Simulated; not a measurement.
Start from BeTe in the zinc blende structure (space group F-43m, No. 216; a = 5.664 Å). Axes: x, y, z lie along the cube axes.

Level of theory: PBE/PAW, without spin-orbit coupling, earlier PAW set.

Strains are applied to the cell and any free atomic positions relax; under biaxial strain the out-of-plane vector relaxes too.

One change was made to it. Results:

The energy rises by 1.7 meV/atom; the volume per atom decreases by 0.30 Å³, from 22.71 Å³ to 22.41 Å³.

Name the change that was made.
A) tensor shear ε_yz = −3.37 %
B) biaxial strain −1.04 %, plane normal [001], relaxed out of plane
C) biaxial strain −2.42 %, plane normal [001], relaxed out of plane

B, biaxial strain −1.04 %, plane normal [001], relaxed out of plane. For comparison, the energy relative to the base in the other runs: tensor shear ε_yz = −3.37 % gives +16 meV/atom; biaxial strain −2.42 %, plane normal [001], relaxed out of plane gives +9.3 meV/atom.

No phonon test of stability was made.
